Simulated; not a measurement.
A geometry from early in the relaxation of a constructed model of the (110) surface of bcc Ta, a layer of Au in place of the second plane (bottom of the slab: a bare face, its two planes held).

```yaml
crystal:
  lattice:
    - [2.87436, 0.00000, 0.00000]
    - [-0.95812, 2.70998, 0.00000]
    - [0.00000, 0.00000, 27.50000]
  atoms:
    - { symbol: Ta, position: [0.50000, 0.50000, 0.29406] }
    - { symbol: Ta, position: [0.00000, 0.00000, 0.37941] }
    - { symbol: Ta, position: [0.50000, 0.50000, 0.46452] }
    - { symbol: Ta, position: [0.00000, 0.00000, 0.54300] }
    - { symbol: Au, position: [0.50000, 0.50000, 0.62831] }
    - { symbol: Ta, position: [0.00000, 0.00000, 0.71226] }
```

Model: 6-atom slab, 11.3 Å thick at the start, 14x14x1 mesh, Fermi-Dirac 0.1 eV, dipole correction, one frame; start symmetry kept, larger cells not searched; no spin, no spin-orbit, no U.

Question: Which of the free atoms feel forces over three tenths of the largest in PBE, and what are they? Held atoms (counted from 1): 1, 2.

Answer: 

```json
[
 {"atom": "Ta4", "Fx (eV/Å)": "0.00", "Fy": "0.00", "Fz": "0.85"},
 {"atom": "Ta3", "Fx (eV/Å)": "0.00", "Fy": "0.00", "Fz": "-0.83"}
]
```
